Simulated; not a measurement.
**Several settings converged on a (100) slab of GeS (cut from a parent of space group no. 62; 8 atoms in the cell)**

```
CELL_PARAMETERS angstrom
      3.61395     0.00000     0.00000
      0.00000     4.53670     0.00000
      0.00000     0.00000    22.05029
ATOMIC_POSITIONS crystal
  Ge 0.25000 0.36689 0.68254
  Ge 0.75000 0.63311 0.31746
  Ge 0.75000 0.86689 0.56265
  Ge 0.25000 0.13311 0.43735
  S  0.25000 0.51479 0.57592
  S  0.75000 0.48521 0.42407
  S  0.75000 0.01479 0.66926
  S  0.25000 0.98521 0.33074
```

Base method: PBE (plane waves, PAW).

Base settings: basis.ecutwfc = 420 eV; kpoints.mp_grid.grid = 6 5 1; hamiltonian.xc = pbe; hamiltonian.pseudopotentials = {kind: paw} (the program's default PAW files); scf.occupations.method = fermi_dirac; scf.occupations.width = 0.01 eV.

The count of work is k-points × plane waves × bands × iterations; it is no time. 

**The vacuum**

The mesh stays at the base's, so the ladder's end is converged at best in this setting alone.

Only quantities that move along the ladder and can be compared are tabulated.

| vacuum between outermost atoms (Å) | free energy less the last step's (meV/atom) | largest difference of a force vector from the last step's (eV/Å) | gap on the mesh (eV) | count of work / last |
|---|---|---|---|---|
| 3.0 | 16.92 | 0.112 | 1.112 | 0.29 |
| 4.0 | 8.04 | 0.045 | 1.113 | 0.36 |
| 5.0 | 3.08 | 0.019 | 1.227 | 0.39 |
| 6.0 | 1.04 | 0.007 | 1.320 | 0.42 |
| 7.0 | 0.33 | 0.002 | 1.383 | 0.39 |
| 8.0 | 0.10 | 0.001 | 1.417 | 0.42 |
| 10.0 | 0.01 | 0.000 | 1.440 | 0.47 |
| 12.0 | 0.00 | 0.000 | 1.443 | 0.53 |
| 14.0 | 0.00 | 0.000 | 1.444 | 0.58 |
| 17.0 | 0.00 | 0.000 | 1.444 | 0.66 |
| 20.0 | 0.00 | 0.000 | 1.444 | 0.74 |
| 25.0 | 0.00 | 0.000 | 1.444 | 0.87 |
| 30.0 | 0.00 | 0.000 | 1.444 | 1.0 |

Smallest vacuum between outermost atoms (Å) that holds the free energy within 0.5 meV/atom of the last step, with all finer ones: 7.0, at 0.39 of the last step's count of work; the step before is off by 1.0 meV/atom.

Smallest vacuum between outermost atoms (Å) that holds the gap on the mesh within 0.02 eV of the last step, with all finer ones: 10.0; the step before is off by 0.027 eV.

Smallest vacuum between outermost atoms (Å) that holds the forces within 0.01 eV/Å of the last step, with all finer ones: 6.0, at 0.42 of the last step's count of work; the step before is off by 0.019 eV/Å.

**The plane-wave cutoff**

The mesh stays at the base's, so the ladder's end is converged at best in this setting alone.

Only quantities that move along the ladder and can be compared are tabulated.

```csv
basis.ecutwfc,free energy less the last step's (meV/atom),largest difference of a force vector from the last step's (eV/Å),gap on the mesh (eV),count of work / last
210 eV,3062.71,0.110,1.471,0.16
250 eV,656.03,0.032,1.456,0.19
295 eV,89.87,0.015,1.445,0.24
355 eV,4.31,0.003,1.444,0.27
420 eV,0.85,0.000,1.444,0.35
505 eV,0.20,0.000,1.444,0.47
630 eV,0.04,0.000,1.444,0.65
840 eV,0.00,0.000,1.444,1.0
```

Coarsest basis.ecutwfc that holds the gap on the mesh within 0.01 eV of the last step, with all finer ones: 295 eV, at 0.24 of the last step's count of work; the step before is off by 0.012 eV.

Coarsest basis.ecutwfc that holds the free energy within 0.5 meV/atom of the last step, with all finer ones: 505 eV; the step before is off by 0.85 meV/atom.

Coarsest basis.ecutwfc that holds the forces within 0.01 eV/Å of the last step, with all finer ones: 355 eV, at 0.27 of the last step's count of work; the step before is off by 0.015 eV/Å.

On the base run: the starting cell comes from a database of computed structures (which also holds hypothetical and non-ambient phases and stackings), without a prior relaxation at this level. The slab is cut from that crystal, and its faces are unrelaxed. Its lattice was rescaled by up to half a per cent. Spin polarisation is off, though cut faces can carry moments; a gap of a slab can lie between surface states.

Keys are those of the program.
